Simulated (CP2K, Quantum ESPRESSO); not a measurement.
A Quantum ESPRESSO input for a self-consistent single point of FeAl (P1, 2 atoms in the cell) (DFT, PBEsol, plane waves, GBRV 1.5 ultrasoft (PBESOL) pseudopotentials):

```fortran
&CONTROL
  calculation = 'scf',
  prefix = 'scf',
  outdir = './work',
  pseudo_dir = './',
  tprnfor = .true.,
  tstress = .true.,
/
&SYSTEM
  ibrav = 0,
  nat = 2,
  ntyp = 2,
  ecutwfc = 50,
  ecutrho = 400,
  occupations = 'smearing',
  smearing = 'fermi-dirac',
  degauss = 0.0073499,
/
&ELECTRONS
  conv_thr = 1.0d-10,
  mixing_beta = 0.7,
/
ATOMIC_SPECIES
Al    26.9815  al_pbesol_v1.uspp.F.UPF
Fe    55.8450  fe_pbesol_v1.5.uspp.F.UPF
ATOMIC_POSITIONS {crystal}
Al    0.50361300    0.49764600    0.50211600
Fe   -0.00361300    0.00235400   -0.00211600
K_POINTS {automatic}
10 10 10  0 0 0
CELL_PARAMETERS {bohr}
   5.49910302     0.00000000     0.00000000
   0.00000000     5.49910302     0.00000000
   0.00000000     0.00000000     5.49910302
```

Task: Write the same calculation as an input for CP2K.

Result: This is the input that was run; spellings and numerical settings could be chosen otherwise.

```
&GLOBAL
  PROJECT run
  RUN_TYPE ENERGY_FORCE
  PRINT_LEVEL LOW
&END GLOBAL
&FORCE_EVAL
  METHOD Quickstep
  STRESS_TENSOR ANALYTICAL
  &DFT
    BASIS_SET_FILE_NAME BASIS_MOLOPT
    POTENTIAL_FILE_NAME GTH_POTENTIALS
    &QS
      METHOD GPW
      EPS_DEFAULT 1E-11
    &END QS
    &MGRID
      CUTOFF 600
      REL_CUTOFF 40
      NGRIDS 5
    &END MGRID
    &SCF
      SCF_GUESS ATOMIC
      EPS_SCF 1E-6
      MAX_SCF 100
      ADDED_MOS 4
      &DIAGONALIZATION
        ALGORITHM STANDARD
      &END DIAGONALIZATION
      &MIXING
        METHOD BROYDEN_MIXING
        ALPHA 0.2
        NBUFFER 8
        BETA 1.5
      &END MIXING
      &SMEAR ON
        METHOD FERMI_DIRAC
        ELECTRONIC_TEMPERATURE [K] 1160.45
      &END SMEAR
    &END SCF
    &KPOINTS
      SCHEME MONKHORST-PACK 10 10 10
      GAMMA_CENTERED T
    &END KPOINTS
    &XC
      &XC_FUNCTIONAL
        &PBE
          PARAMETRIZATION PBESOL
        &END PBE
      &END XC_FUNCTIONAL
    &END XC
    &PRINT
      &MO
        EIGENVALUES T
        OCCUPATION_NUMBERS T
        NDIGITS 8
        FILENAME mo
        &EACH
          QS_SCF 0
        &END EACH
        ADD_LAST NUMERIC
      &END MO
      &MULLIKEN OFF
      &END MULLIKEN
    &END PRINT
  &END DFT
  &SUBSYS
    &CELL
      ABC 2.91000000 2.91000000 2.91000000
      ALPHA_BETA_GAMMA 90.00000000 90.00000000 90.00000000
      PERIODIC XYZ
    &END CELL
    &COORD
      SCALED
      Al       0.50361300     0.49764600     0.50211600
      Fe      -0.00361300     0.00235400    -0.00211600
    &END COORD
    &KIND Al
      BASIS_SET DZVP-MOLOPT-SR-GTH-q3
      POTENTIAL GTH-PBE-q3
    &END KIND
    &KIND Fe
      BASIS_SET DZVP-MOLOPT-SR-GTH-q16
      POTENTIAL GTH-PBE-q16
    &END KIND
  &END SUBSYS
  &PRINT
    &FORCES ON
    &END FORCES
    &STRESS_TENSOR ON
    &END STRESS_TENSOR
  &END PRINT
&END FORCE_EVAL
```

Basis settings and potentials, where a program has them, do not carry over. This input uses DFT PBEsol, GPW, DZVP-MOLOPT-SR-GTH basis, GTH-PBE potentials (GTH_POTENTIALS).

The starting cell has typed, rounded lattice constants, without a prior relaxation at this level. Its atoms were displaced at random from the sites of space group no. 221.
